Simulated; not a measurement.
Consider AlSb in the zinc blende structure (space group F-43m, No. 216; a = 6.157 Å).

It is then changed as follows: cell and atoms relaxed at a pressure of 0.3 GPa.

Levels (PAW): PBEsol (420 eV, no spin-orbit coupling); r2SCAN (500 eV, no spin-orbit coupling); HSE06 (420 eV, without spin-orbit coupling).

At the geometry relaxed with PBEsol, these levels gave the following band gaps, in shuffled order: (a) 1.76 eV, (b) 1.13 eV, (c) 1.49 eV.

Task: Match each gap to its level.

Result: (a) HSE06; (b) PBEsol; (c) r2SCAN.

Single points use the geometry relaxed with PBEsol. HSE06 gaps are upper bounds (no full band path). With Sb present, leaving out spin-orbit coupling can change the band edges. Load acts through the strain it causes; cell and atoms are relaxed under it. Whether these cells are dynamically stable was not tested.
